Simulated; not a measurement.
Starting structure for O on the 1x1 (110) surface of bcc Ta, one in a 2x2 cell, started at the site 'hollow Ta-Ta-Ta'.

```
CELL_PARAMETERS angstrom
      5.74873     0.00000     0.00000
     -1.91624     5.41995     0.00000
      0.00000     0.00000    26.50000
ATOMIC_POSITIONS crystal
  Ta 0.25000 0.25000 0.37115
  Ta 0.25000 0.75000 0.37115
  Ta 0.75000 0.25000 0.37115
  Ta 0.75000 0.75000 0.37115
  Ta 0.00000 0.00000 0.45545
  Ta 0.00000 0.50000 0.45545
  Ta 0.50000 0.00000 0.45545
  Ta 0.50000 0.50000 0.45545
  Ta 0.25000 0.25000 0.54455
  Ta 0.25000 0.75000 0.54455
  Ta 0.75000 0.25000 0.54455
  Ta 0.75000 0.75000 0.54455
  Ta 0.00000 0.00000 0.62885
  Ta 0.00000 0.50000 0.62885
  Ta 0.50000 0.00000 0.62885
  Ta 0.50000 0.50000 0.62885
  O  0.18750 0.31250 0.69149
```

Level of theory: PBE (plane waves to 420 eV, PAW).

Model: 17-atom slab, 6.8 Å thick at the start under the adsorbate (thin: gaps and levels are the slab's own), 5x5x1 mesh, Fermi-Dirac 0.1 eV, dipole correction, 8 atoms held, the rest relaxed; held to the start's symmetry, so lower structures may exist; no spin, no spin-orbit, no U, no dispersion correction. Held atoms (counted from 1): 1, 2, 3, 4, 5, 6, 7, 8.

### Question
Which atoms move most when this structure relaxes, how far, and what energy is gained?

### Answer
the energy falls by 1.60 eV. At the end it is bonded to 3 Ta. In PBE it is, or lies within 0.03 eV of, the lowest of the starts that converged. Moves over a fifth of the largest (Å, atoms counted from 1):

```tsv
atom	Δx	Δy	Δz
O17	-0.15	0.11	-0.46
Ta14	-0.14	0.10	0.08
Ta13	-0.03	0.10	0.10
Ta16	-0.11	-0.01	0.10
Ta15	0.00	0.00	-0.10
```

Path of the relaxation:

| step | E − E_final (eV) | largest force component (eV/Å) |
|---|---|---|
| 1 | 1.601 | 4.476 |
| 2 | 0.466 | 2.845 |
| 3 | 0.052 | 0.434 |
| 4 | 0.016 | 0.241 |
| 5 | 0.002 | 0.098 |
| 6 | 0.001 | 0.065 |
| 7 | 0.000 | 0.023 |
